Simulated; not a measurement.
**A computed series for AlAs: alloy series**

Consider AlAs in the zinc blende structure (space group F-43m, No. 216; a = 5.678 Å).

The other end (x = 1) is InAs in the zinc blende structure (space group F-43m, No. 216): 28.50 Å³/atom, gap 0.08 eV.

In replaces a fraction x of Al; each row is one arrangement (x, atoms in the cell, starting space group or random), fully relaxed.

All numbers come from r2SCAN/PAW, no spin-orbit coupling.

Notes on the quantities. deviation of the volume from the linear: Vegard-type) interpolation.

```csv
case,deviation of the volume from the linear,shortest interatomic distance,band gap
base,–,2.459 Å,1.82 eV
"x(In) = 0.333, 6 atoms, Imm2",?,?,?
"x(In) = 0.5, 8 atoms, Cm",-0.9 %,2.448 Å,1.19 eV
"x(In) = 0.75, 8 atoms, I-42m",-0.7 %,2.469 Å,0.67 eV
"x(In) = 0.75, 8 atoms, Pmm2",-0.6 %,2.465 Å,0.60 eV
```

### Question
Fill in the withheld entries from the trend.

### Answer

- x(In) = 0.333, 6 atoms, Imm2, deviation of the volume from the linear: -0.8 %
- x(In) = 0.333, 6 atoms, Imm2, shortest interatomic distance: 2.452 Å
- x(In) = 0.333, 6 atoms, Imm2, band gap: 1.62 eV

Each cell is one ordered arrangement of few atoms, which overstates ordering effects compared with a random alloy. Whether these cells are dynamically stable was not tested. The zero or small gap of InAs can change with the level of theory.
